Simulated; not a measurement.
Ge (Fd-3m) under hydrostatic pressure (compression positive): hole conductivity mass by r2SCAN with spin-orbit coupling, rigid bands (plane waves, PAW). The unloaded cell, whose axes the loads refer to:

```yaml
crystal:
  lattice:
    - [0.00000, 2.83809, 2.83809]
    - [2.83809, 0.00000, 2.83809]
    - [2.83809, 2.83809, 0.00000]
  atoms:
    - { symbol: Ge, position: [0.00000, 0.00000, 0.00000] }
    - { symbol: Ge, position: [0.25000, 0.25000, 0.25000] }
```

```tsv
hydrostatic pressure (compression positive) (GPa)	volume per atom (Å³)	hole conductivity mass (mₑ)
0	22.86	?
1.4	22.39	0.251
2.8	21.98	0.245
5.6	21.29	0.237
8.4	20.70	0.231
```

Problem. Fit a straight line to ln(hole conductivity mass) against the load over the rows given, and predict the row at 0 GPa.

Solution. The means are x̄ = 4.550 GPa and ȳ = -1.4235; Σ(x − x̄)(y − ȳ) = -0.3376 and Σ(x − x̄)² = 28.91, so the slope is -1.17 % per GPa, and the rows given lie within 0.44 % of the line. At 0 GPa the line gives 0.254 mₑ; the calculation gives 0.262 mₑ, 3.0 % from it. That row has a denser k-mesh than the others, so the difference can come from the mesh as well as from a bend in the trend.

Masses are for dilute carriers at 300 K, harmonic means over directions unless an axis is named. Stresses and pressures are the targets of the relaxation. The structure type is held at every load. Geometry: cell and atoms relaxed with PBEsol. The k-mesh is 14×14×14 with a smearing of 0.05 eV at 0 GPa, and 8×8×8 with 0.02 eV at the other loads.
